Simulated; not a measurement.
Start of a relaxation of rock-salt ScAs (0 0 1) on zinc-blende AlAs (0 0 1) (film strained to the substrate, faces as cut), prepared with a machine-learned potential:

```xyz
19
Lattice="4.0507 0.0000 -0.1094 0.0000 4.0507 0.0928 -1.0968 1.2954 25.6022" Properties=species:S:1:pos:R:3 pbc="T T T"
Al    -0.4823     3.8297     3.7006
Al     1.5344     3.0292     1.3923
Al    -0.3403     3.8930     9.3607
Al     1.5893     1.9093     6.4240
Al    -1.2023     3.6566    14.4379
Al     1.9266     1.7423    12.0610
As    -0.4712     1.8579     2.1176
As    -0.4018     1.8966     7.8973
As     1.5787     3.9649     5.0126
As    -0.0753     1.6433    13.6581
As     1.7246     3.8012    10.7518
As     0.2910     5.3310    19.3648
As     2.1463     3.4038    16.6229
As     0.4630     5.2442    24.7645
As     2.4275     3.2239    22.0146
Sc     2.3807     3.2620    19.3362
Sc     0.1941     5.4791    16.6903
Sc     2.4551     3.1325    24.6927
Sc     0.4225     5.2120    22.0394
```

Computed with PBE (plane waves to 420 eV, PAW). Spin–orbit coupling is left out; the runs are not spin-polarised. Its k-point mesh 8×8×1, Fermi–Dirac width 0.05 eV.

Held fixed: cell quantities a, b, gamma; free forces relaxed under 0.04 eV/Å.

Q: What does it relax into, and how much energy is released?

A: The energy falls by 0.521 eV, and the end has space group P1.

```xyz
19
Lattice="4.0504 0.0003 -0.1201 0.0006 4.0502 0.1132 -1.1594 1.4198 25.7843" Properties=species:S:1:pos:R:3 pbc="T T T"
Al    -0.3892     3.8958     3.6857
Al     1.5809     3.4863     1.5774
Al    -0.2245     3.7491     9.4353
Al     1.7209     1.8087     6.4736
Al    -1.6189     3.6121    14.4198
Al     1.9058     1.6437    12.2220
As    -0.4304     1.8834     2.0673
As    -0.2623     1.7637     7.9559
As     1.6790     3.8735     5.0940
As    -0.0423     1.6013    13.8419
As     1.8443     3.7096    10.8111
As     0.1839     5.4959    19.5437
As     2.0587     3.5454    16.7148
As     0.3484     5.4177    24.9725
As     2.2947     3.3997    22.1396
Sc     2.2167     3.4706    19.4582
Sc     0.0440     5.5684    16.9038
Sc     2.3716     3.3871    24.7831
Sc     0.2689     5.4199    22.2248
```
